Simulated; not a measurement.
# One base run on a (001) slab of Cr (cut from a parent of space group no. 229; 8 atoms in the cell) and variants with one or two settings moved

```
CELL_PARAMETERS angstrom
      2.90880     0.00000     0.00000
      0.00000     2.90880     0.00000
      0.00000     0.00000    20.08000
ATOMIC_POSITIONS crystal
  Cr 0.00000 0.00000 0.32072
  Cr 0.50000 0.50000 0.24900
  Cr 0.00000 0.00000 0.46414
  Cr 0.50000 0.50000 0.39243
  Cr 0.00000 0.00000 0.60757
  Cr 0.50000 0.50000 0.53586
  Cr 0.00000 0.00000 0.75100
  Cr 0.50000 0.50000 0.67928
```
Moments meant for the start (each program seeds them in its own way; μB, in the order of the atoms Cr Cr Cr Cr Cr Cr Cr Cr): 3.0 3.0 3.0 3.0 3.0 3.0 3.0 3.0.

Base run A: PBE, harder PAW files (source: dft), self-consistent single point.

Its settings: basis.ecutwfc = 930 eV; kpoints.mp_grid.grid = 5 5 1; hamiltonian.xc = pbe; hamiltonian.pseudopotentials = {kind: paw, source: dft}; magnetization.spin_polarized = true; scf.occupations.method = fermi_dirac; scf.occupations.width = 0.1 eV; efield.axis = 3; efield.dipole_correction = true.

The starting cell was generated: these elements placed on a structure prototype, without a prior relaxation; it need not be a known phase or ordering of this composition. The slab is cut from that crystal, and its faces are unrelaxed. Its lattice was rescaled in the plane by a random factor within 2.5 % of one. The magnetic order is the one reached from the typed start; others were not searched systematically. The program warned that a starting moment was not kept. The program warned that, by what it read of turns of the moments, another magnetic order lies lower. Without a gap this mesh is coarse (it stands for a supercell whose shortest in-plane vector is 15 Å).

ΔF is the free energy per atom less that of run A. A dash stands where there is no value to compare (another energy zero or no entropy term, no result, no spin, no clean gap, or a mesh too coarse for one). Total energies depend on the potentials, the functional and any Hubbard or dispersion term, so they are compared only between runs that share all of them.

These are the values that this program gave, and no reference: magnetic slabs can end in a higher state.

Run A gave: largest force (eV/Å) 0.468; size of the net moment (μB/atom) 0.55; k-points 6.

Runs:
- B: hamiltonian.xc: pbe → rpbe [RPBE]
- C: kpoints.mp_grid.grid: 5 5 1 → 3 3 1
- D: vacuum of 4 angstrom (first run: 10 Å)
- E: scf.convergence.dr2_threshold: default (1e-07 eV) → 1e-05 eV
- F: scf.occupations.width: 0.1 eV → 0.2 eV
- G: kpoints.mp_grid.grid: 5 5 1 → 4 4 1; kpoints.mp_grid.shift: default → 0.5 0.5 0
- H: scf.mixing.algorithm: default (the program chose MSR1) → broyden
- I: scf.mixing.preconditioner: default (the program chose LDOS) → kerker; scf.mixing.q_tf: default → 0.2

Task: What does run F change against A?

Result: The free energy goes down by 60.5 meV/atom, the largest force goes from 0.468 to 0.443 eV/Å and the size of the net moment goes from 0.55 to 0.00 μB/atom. Run F thus ended in another magnetic state than A (a zero net moment doesn't tell whether the atoms' moments vanish or cancel), so these changes mix the switch of state with the effect of the wider smearing, and aren't a measure of the smearing alone.

```tsv
run	ΔF (meV/atom)	largest force (eV/Å)	size of the net moment (μB/atom)	k-points
A	0.00	0.468	0.55	6
B	–	0.314	0.55	6
C	-2.1	0.704	0.49	3
D	-34.1	0.405	0.49	6
E	0.00	0.468	0.55	6
F	-60.5	0.443	0.00	6
G	-3.2	0.422	0.53	3
H	0.00	0.468	0.55	6
I	0.00	0.468	0.55	6
```

Keys are those of the program.
